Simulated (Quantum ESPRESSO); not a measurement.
Density of states of BeH8SO8 (I-4c2, 36 atoms in the cell).

```yaml
crystal:
  lattice:
    - [4.04005, -4.04005, 5.40153]
    - [4.04005, 4.04005, 5.40153]
    - [-4.04005, -4.04005, 5.40153]
  atoms:
    - { symbol: Be, position: [0.50000, 0.25000, 0.75000] }
    - { symbol: Be, position: [0.50000, 0.75000, 0.25000] }
    - { symbol: S, position: [0.00000, 0.00000, 0.00000] }
    - { symbol: S, position: [0.00000, 0.50000, 0.50000] }
    - { symbol: O, position: [0.78932, 0.20425, 0.16283] }
    - { symbol: O, position: [0.04142, 0.00643, 0.79575] }
    - { symbol: O, position: [0.21068, 0.95215, 0.99357] }
    - { symbol: O, position: [0.95858, 0.83717, 0.04785] }
    - { symbol: O, position: [0.04142, 0.45215, 0.66283] }
    - { symbol: O, position: [0.21068, 0.33717, 0.29575] }
    - { symbol: O, position: [0.95858, 0.70425, 0.49357] }
    - { symbol: O, position: [0.78932, 0.50643, 0.54785] }
    - { symbol: O, position: [0.46766, 0.30821, 0.56715] }
    - { symbol: O, position: [0.74106, 0.22413, 0.69179] }
    - { symbol: O, position: [0.53234, 0.03481, 0.77587] }
    - { symbol: O, position: [0.25894, 0.43285, 0.96519] }
    - { symbol: O, position: [0.74106, 0.53481, 0.06715] }
    - { symbol: O, position: [0.53234, 0.93285, 0.19179] }
    - { symbol: O, position: [0.25894, 0.80821, 0.27587] }
    - { symbol: O, position: [0.46766, 0.72413, 0.46519] }
    - { symbol: H, position: [0.31100, 0.36200, 0.59040] }
    - { symbol: H, position: [0.77160, 0.32700, 0.63800] }
    - { symbol: H, position: [0.68900, 0.90140, 0.67300] }
    - { symbol: H, position: [0.22840, 0.40960, 0.09860] }
    - { symbol: H, position: [0.77160, 0.40140, 0.09040] }
    - { symbol: H, position: [0.68900, 0.90960, 0.13800] }
    - { symbol: H, position: [0.22840, 0.86200, 0.17300] }
    - { symbol: H, position: [0.31100, 0.82700, 0.59860] }
    - { symbol: H, position: [0.59130, 0.26150, 0.41900] }
    - { symbol: H, position: [0.84250, 0.14720, 0.73850] }
    - { symbol: H, position: [0.40870, 0.01030, 0.85280] }
    - { symbol: H, position: [0.15750, 0.58100, 0.98970] }
    - { symbol: H, position: [0.84250, 0.51030, 0.91900] }
    - { symbol: H, position: [0.40870, 0.08100, 0.23850] }
    - { symbol: H, position: [0.15750, 0.76150, 0.35280] }
    - { symbol: H, position: [0.59130, 0.64720, 0.48970] }
```

Method of the run: PBEsol, GBRV 1.5 ultrasoft (PBESOL) pseudopotentials (plane waves; Quantum ESPRESSO 7.5).

SCF settings: ecutwfc = 40 Ry; ecutrho = 200 Ry; occupations = smearing; smearing = marzari-vanderbilt; degauss = 0.0073499 Ry; K_POINTS = automatic 3 3 3 0 0 0; conv_thr = 1e-10 Ry; mixing_beta = 0.4. Keys of the DOS step: nscf.calculation = nscf; nscf.verbosity = high; nscf.occupations = tetrahedra_opt; nscf.nbnd = 90; nscf.startingwfc = random; nscf.diago_thr_init = 1e-06; nscf.diagonalization = cg; nscf.K_POINTS = automatic 5 5 5 0 0 0; dos.x.fildos = dos.dat; dos.x.Emin = -15 eV; dos.x.Emax = 30 eV; dos.x.DeltaE = 0.1 eV.

The starting cell comes from a database of published, mostly measured structures (it also holds non-ambient and calculated ones), without a prior relaxation at this level. Its lattice was rescaled by a random factor within 2.5 % of one.

Total DOS (both spins), as means of the tabulated values in each energy bin; the zero is the program's Fermi level, which here lies inside the gap, near the conduction band and not at the highest filled level (its place within the gap has no physical meaning), and the curve is cut to this window:

```
E (eV) | states/eV/cell
    -7.75 | ######## 13.5
    -7.25 | ############################## 49.7
    -6.75 | ########## 16.9
    -6.25 | ####### 11.3
    -5.75 | #### 6.46
    -5.25 | ################### 31.2
    -4.75 |  0.00
    -4.25 |  0.00
    -3.75 |  0.00
    -3.25 |  0.00
    -2.75 |  0.00
    -2.25 |  0.00
    -1.75 |  0.00
    -1.25 |  0.00
    -0.75 |  0.00
    -0.25 |  0.00
     0.25 |  0.16
     0.75 |  0.76
     1.25 | # 1.54
     1.75 | # 2.28
     2.25 | ## 2.99
     2.75 | ### 5.32
     3.25 | ###### 9.60
     3.75 | ##### 8.08
     4.25 | ######### 14.7
     4.75 | ####### 11.1
     5.25 | ##### 8.21
     5.75 | ##### 9.08
```

The gap on the k-mesh of the DOS step is 5.41 eV.
